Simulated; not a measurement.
## 3C silicon carbide: the defect Si interstitial started as a split pair with Si

Level of theory: PBE, PAW (plane waves to 420 eV). The supercell holds 64 host sites (2×2×2 repeats of the unit cell), with a 2×2×2 shifted k-point sampling for the final energies. Site at the start: split with Si. Finite-size correction: monopole term and site-potential alignment. Dielectric constants: PBE linear response of the host. Host gap at this level: 1.37 eV. These values are not converged in cell size to better than tenths of an eV. Levels are measured in PBE's own, too narrow, gap. Spin–orbit coupling is left out. Each state is the lowest found from its start.

Formation energies E_f are given with the Fermi level at the valence-band maximum. Chemical conditions: C-rich (Δμ(Si) = -0.41 eV; only phases computed here count, gases as isolated molecules at 0 K); Si-rich (Δμ(Si) = 0.00 eV; only phases computed here count, gases as isolated molecules at 0 K). Reference phases: Si: silicon.

The name describes the start; the neighbours show where the added atom ended. The largest move leaves out the two Si atoms of the split pair, which sit 1.1 to 1.2 Å from the lattice site they share.

```
charge         moment (μB)  largest move off a lattice site (Å)                 neighbours of the added atom at the end (Å)  image correction with alignment (eV)  E_f, C-rich (eV)  E_f, Si-rich (eV)
------  ------------------  -----------------------------------  ----------------------------------------------------------  ------------------------------------  ----------------  -----------------
+2      not spin-polarised                                 0.24  C 1.77, C 1.96, C 1.96, Si 2.15, Si 2.30, Si 2.46, Si 2.46                                  1.34              7.74               7.34
+1†                    1.0                                 0.25  C 1.78, C 2.00, C 2.00, Si 2.14, Si 2.28, Si 2.40, Si 2.40                                  0.51                 –                  –
0*      not spin-polarised                                 0.25  C 1.78, C 2.00, C 2.00, Si 2.13, Si 2.28, Si 2.41, Si 2.41                                     –                 –                  –
−1*                    1.0                                 0.24  C 1.78, C 2.00, C 2.00, Si 2.13, Si 2.28, Si 2.42, Si 2.42                                     –                 –                  –
```

* At this level the carrier isn't localised at the defect: at charge 0 electrons occupy the conduction band; at charge −1 electrons occupy the conduction band. Such a state is shallow or no state of the defect, and this cell gives it no level.

† Not settled in this cell, so no level is given: charge +1: carriers not clearly localised.

No other site or start that was run ended lower by more than 0.1 eV.
